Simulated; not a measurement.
Substrate model: C(100) 2x1 dimer surface, 2 rows of 3 dimers, 6 layers, bottom layer H-capped and fixed, every top atom capped by H; cell 10.1 x 7.5 Å; about 4 Å thick over the host's atoms, 24 atoms held. The numbers are results of PBE-D3(BJ) (plane waves to 420 eV, PAW), not measurements. Sampling: 1x2x1 k points. The slab states were run without spin polarisation. Results hold for this slab, coverage and mesh. All energies are electronic energies at 0 K, without vibrations. Each state was relaxed from one prepared geometry.

One SiF2 a cell is brought to C(100)-2x1:H. Relaxed result near the molecule:

```
atom    x (Å)  y (Å)  z (Å)
------  -----  -----  -----
H(63)   5.672  0.627  7.372
H(78)   8.159  3.145  7.372
H(79)   5.647  3.150  7.358
H(94)   8.159  5.658  7.374
H(95)   5.667  5.661  7.369
Si(c0)  5.635  3.458  9.620
F(c1)   7.097  4.167  9.651
F(c2)   6.058  1.900  9.818
```

Problem. What is the adsorption energy against the free SiF2 and the slab before, and how much of it is dispersion?

Solution. -0.30 eV (negative: bound); the D3 term gives -0.26 eV of it. Its closest contacts to the rest of the cell: Si(c0)...H(79) 2.28 Å, F(c1)...H(78) 2.71 Å, F(c2)...H(63) 2.78 Å.
